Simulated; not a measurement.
Band offset of AlN/GaN (001) on AlN by the potential line-up, from a (001) superlattice of 6 double layers of AlN and 6 of GaN (both in the zinc blende type), in-plane lattice that of AlN strained by +1 %; the cell holds Al6N12Ga6 (AlN and GaN held in this type, which need not be the stable form). Offsets are the edge of GaN less that of AlN.

Methods: PBE (plane waves to 420 eV, PAW); r2SCAN (plane waves to 500 eV, PAW); HSE06 (plane waves to 420 eV, PAW); HSE06 with spin-orbit coupling (plane waves to 420 eV, PAW). Geometries and values that name no level are of the first. Values not marked SOC have no spin–orbit coupling; PBE gaps are too small against experiment. Its k-point mesh 8×8×1, Fermi–Dirac width 0.01 eV. HSE06 ran on meshes of its own (5×5×1, 6×6×5, 6×6×4, 5×5×4); its edges and gaps are taken over the mesh and over extra points off it, mostly where PBE has its edges.

| quantity (eV) | AlN | GaN |
|---|---|---|
| valence edge over the bulk's mean potential (HSE06) | 2.500 | 3.575 |
| conduction edge over the same (HSE06) | 6.906 | 6.414 |

In the superlattice the mean electrostatic potential energy in GaN lies -0.212 eV against that in AlN (PBE).

Q: Work out the offsets and the type of alignment.

A: Valence: 3.575 − (2.500) + (-0.212) = +0.86 eV. Conduction: 6.414 − (6.906) + (-0.212) = -0.70 eV. The junction is type I (straddling).
